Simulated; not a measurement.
A 65-atom cell of C on the As site + 1 H in zinc-blende BAs, charge 0, off equilibrium (a step of a relaxation). The numbers are results of PBE, PAW (plane waves to 420 eV), not measurements. 2×2×2 shifted k-points, no spin polarisation. The relaxation began from host sites, with small random moves. Other starts of this defect can end lower.

```
65
Lattice="9.619 0.000 0.000 0.000 0.000 -9.619 0.000 9.619 0.000" Properties=species:S:1:pos:R:3 pbc="T T T"
B     -0.013     0.004     0.024
B      0.176     2.574    -2.190
B      2.212     2.496    -0.056
B      2.404     0.011    -2.388
C      1.061     3.457    -1.022
As     1.214     1.263    -3.535
As     3.550     1.246    -1.179
As     3.604     3.611    -3.600
B      0.168     4.618    -0.129
B     -0.013     7.226    -2.381
B      2.402     7.226     0.018
B      2.409     4.846    -2.410
As     1.196     8.428    -1.184
As     1.171     6.021    -3.585
As     3.610     6.036    -1.181
As     3.607     8.432    -3.590
B      0.000     0.035    -4.766
B     -0.015     2.408    -7.187
B      2.403     2.413    -4.796
B      2.404     0.017    -7.203
As     1.196     3.616    -5.996
As     1.171     1.215    -8.400
As     3.604     1.214    -5.999
As     3.550     3.614    -8.434
B     -0.011     4.817    -4.793
B      0.000     7.197    -7.224
B      2.412     7.218    -4.784
B      2.403     4.820    -7.197
As     1.199     8.425    -5.993
As     1.212     5.966    -8.449
As     3.604     6.022    -5.999
As     3.602     8.429    -8.401
B      4.790     0.027     0.019
B      4.795     2.417    -2.380
B      7.211     2.410     0.021
B      7.236     0.038    -2.386
As     6.008     3.617    -1.185
As     6.009     1.219    -3.583
As     8.455     1.252    -1.171
As     8.464     3.620    -3.536
B      4.797     4.814     0.015
B      4.816     7.231    -2.402
B      7.234     7.196     0.016
B      7.217     4.821    -2.390
As     6.024     8.436    -1.183
As     6.019     6.024    -3.592
As     8.462     5.966    -1.186
As     8.415     8.435    -3.587
B      4.810     0.015    -4.794
B      4.791     2.414    -7.216
B      7.234     2.417    -4.763
B      7.212     0.007    -7.195
As     6.021     3.615    -6.000
As     6.007     1.212    -8.400
As     8.411     1.213    -5.982
As     8.448     3.601    -8.433
B      4.811     4.833    -4.796
B      4.808     7.225    -7.200
B      7.217     7.229    -4.798
B      7.232     4.819    -7.221
As     6.009     8.428    -5.996
As     6.009     6.016    -8.404
As     8.416     6.020    -6.004
As     8.412     8.415    -8.401
H      2.161     3.854    -1.470
```

Task: Which atoms (counted from 1) feel the largest forces, and how much energy is released by the end of this relaxation?

Result: 
| atom | Fx | Fy | Fz | size (eV/Å) |
|---|---|---|---|---|
| H65 | -0.79 | 0.31 | -0.19 | 0.87 |
| B12 | 0.57 | 0.30 | -0.29 | 0.70 |
| C5 | 0.20 | -0.33 | 0.28 | 0.48 |
| B3 | -0.35 | 0.15 | -0.24 | 0.45 |
| B2 | -0.07 | -0.06 | 0.23 | 0.25 |
| B9 | 0.03 | -0.17 | -0.09 | 0.19 |
Relaxation lowers the energy by 0.39 eV.
